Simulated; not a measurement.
Substrate model: Cu(111), 3x3 cell, 3 layers, lowest layer fixed; cell 7.6 x 7.6 Å at 60°; about 4 Å thick over the host's atoms, 9 atoms held. Computed with PBE-D3(BJ) (plane waves to 420 eV, PAW). k mesh 4 x 4 x 1. The slab states were run without spin polarisation. No Hubbard U. Slab thickness, cell and mesh are as stated and are not converged limits. Barriers come from a climbing-image nudged elastic band between relaxed ends, or a saddle search from its top (force threshold 0.05 eV/Å), without zero-point or thermal terms. The ends were relaxed from one prepared geometry each.

Step: the adsorbed fragment of CF2 loses a further F (ending with Cu(6)-C(a0), Cu(9)-F(a2), Cu(12)-F(a2), Cu(18)-F(a2), Cu(24)-F(a1)), starting from the product of an earlier step (CF2 dissociates at its C-F bond, F on Cu and C on Cu (to a Cu site 2.5 Å from the first)).

Top of the path, atoms near the reaction:

```
atom     x (Å)   y (Å)  z (Å)
------  ------  ------  -----
Cu(0)   -0.076   0.117  5.099
Cu(1)   -1.262  -5.112  3.113
Cu(3)   -2.568  -4.358  5.155
Cu(4)   -0.016  -2.921  3.082
Cu(6)   -1.188  -2.069  5.344
Cu(7)    1.257  -0.731  3.067
Cu(9)    2.483  -0.055  5.215
Cu(10)   1.249  -5.084  3.073
Cu(12)   0.026  -4.426  5.171
Cu(13)  -1.242  -9.458  3.023
Cu(15)   1.341  -2.314  5.069
Cu(16)  -0.020  -7.271  3.075
Cu(18)   1.225  -6.550  5.099
Cu(21)   2.520  -4.365  5.087
Cu(22)   1.296  -9.453  3.103
Cu(24)   0.033  -8.738  5.095
Cu(25)   2.514  -7.292  3.071
C(a0)    0.445  -1.217  6.217
F(a1)   -1.310  -3.761  6.613
F(a2)    2.210  -0.432  7.082
```

A partial Hessian moves only the atoms 0, 1, 3, 6, 7, 9, a0, a2; the rest stay at rest.

Task: What modes does it give at the top, and is this a first-order saddle within these atoms?

Result: 244i, 67, 80, 97, 103, 122, 124, 132, 139, 150, 158, 170, 177, 184, 187, 191, 195, 200, 213, 220, 233, 423, 513, 604 cm^-1. One clearly imaginary mode, so it is.

Task: At the start the same atoms give 80, 94, 107, 124, 127, 136, 140, 148, 158, 168, 171, 184, 188, 190, 192, 196, 203, 212, 215, 217, 364, 407, 427, 1183 cm^-1. What is the zero-point correction to the barrier, and the harmonic (Vineyard) prefactor?

Result: Zero-point correction -0.06 eV, half the sum of the real modes at the top less that at the start, which turns the barrier of 1.95 eV into 1.89 eV. Prefactor about 5e+13 per second, the product of the start's frequencies over that of the top's real ones, within this small set of atoms; it goes with the uncorrected barrier, not with the corrected one.
